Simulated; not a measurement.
Base system: Pt in the fcc (Cu type) structure (space group Fm-3m, No. 225).

```
Pt
1.0
    0.00000     1.97013     1.97013
    1.97013     0.00000     1.97013
    1.97013     1.97013     0.00000
Pt
1
Direct
  0.00000   0.00000   0.00000
```

The other end (x = 1) is Ir in the fcc (Cu type) structure (space group Fm-3m, No. 225): 14.20 Å³/atom, gap zero.

Method: r2SCAN, no spin-orbit coupling.

Modification: Ir replaces 75.0 % of the Pt, ordered in a cell of 4 atoms (starting symmetry Cmmm) and fully relaxed.

Starting cell:

```
Ir3Pt
1.0
    0.00000    -1.93441    -1.93441
   -3.86882     1.93441    -1.93441
    3.86882     1.93441    -1.93441
Pt Ir
1 3
Cartesian
  0.00000   0.00000   0.00000
  1.93441   0.00000  -1.93441
  1.93441   1.93441  -3.86882
  0.00000   1.93441  -1.93441
```

Problem. Predict the new mixing energy.

Solution. The mixing energy amounts to +0.08 eV/atom (to 0.01 eV only: unlike meshes or grids).

Problem. Predict the new deviation of the volume from the linear.

Solution. The deviation of the volume from the linear (Vegard-type) interpolation amounts to -0.1 %.

Each cell is one ordered arrangement of few atoms, which overstates ordering effects compared with a random alloy. Stability against distortions was not tested. The final runs are not spin-polarised. An odd electron count without spin: Ir3Pt.
